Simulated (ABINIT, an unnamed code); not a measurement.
An unnamed-code input for a self-consistent single point of LiMg3 (P6_3/mmc, 8 atoms in the cell) (DFT, PBEsol, plane waves, PAW files made with PBE):

Unnamed-code input:
```yaml
crystal:
  lattice:
    - [6.14561900, 0.00000000, 0.00000000]
    - [-3.07281000, 5.32226200, 0.00000000]
    - [0.00000000, 0.00000000, 4.96365100]
  atoms:
    - { symbol: Li, position_ang: [3.07281241, 1.77408556, 3.72273825] }
    - { symbol: Li, position_ang: [-0.00000341, 3.54817644, 1.24091275] }
    - { symbol: Mg, position_ang: [-0.00000017, 1.78162720, 3.72273825] }
    - { symbol: Mg, position_ang: [3.07280917, 3.54063480, 1.24091275] }
    - { symbol: Mg, position_ang: [4.60268445, 0.89081360, 1.24091275] }
    - { symbol: Mg, position_ang: [-1.52987545, 4.43144840, 3.72273825] }
    - { symbol: Mg, position_ang: [1.52987461, 4.43144840, 3.72273825] }
    - { symbol: Mg, position_ang: [1.54293439, 0.89081360, 1.24091275] }
kpoints:
  mp_grid:
    grid: [5, 5, 5]
hamiltonian:
  xc: pbesol
  pseudopotentials:
    paw: { folder: ./paw }
    kind: paw
scf:
  occupations:
    method: fermi_dirac
    width: 0.136
output:
  forces: true
  eigenvalues: true
  stress: true
```

Q: Translate this input to ABINIT.

A: One input that does it (others would too):

```
# LiMg3, PseudoDojo nc-sr-04 PBEsol standard
pp_dirpath "./"
pseudos "Li.upf, Mg.upf"
acell 11.6135365843 11.6135365843 9.3799409682
rprim
         1.0000000000    0.0000000445    0.0000000000
        -0.5000000386    0.8660253815    0.0000000000
         0.0000000000    0.0000000000    1.0000000000
natom 8
ntypat 2
znucl 3 12
typat 1 1 2 2 2 2 2 2
xcart
         5.8067681429    3.3525394951    7.0349557262
        -0.0000002985    6.7050784732    2.3449852421
        -0.0000001499    3.3667875283    7.0349557262
         5.8067679943    6.6908304399    2.3449852421
         8.6978129807    1.6833941514    2.3449852421
        -2.8910451362    8.3742238169    7.0349557262
         2.8910443907    8.3742240743    7.0349557262
         2.9157234538    1.6833938940    2.3449852421
ecut 84 Ry
ixc -116133
occopt 3
tsmear 0.00499791
nband 42
kptopt 1
ngkpt 5 5 5
nshiftk 1
shiftk 0 0 0
nstep 80
tolvrs 1.0e-10
prtwf 0
prtden 0
prtvol 1
enunit 2
```

Basis settings and potentials, where a program has them, do not carry over. This input uses DFT, PBEsol, plane waves, norm-conserving pseudopotentials (PseudoDojo nc-sr-04 PBEsol standard).

The starting cell comes from a database of computed structures (which also holds hypothetical and non-ambient phases and stackings), without a prior relaxation at this level. For this run, on top of that: lattice scaled by 0.98.
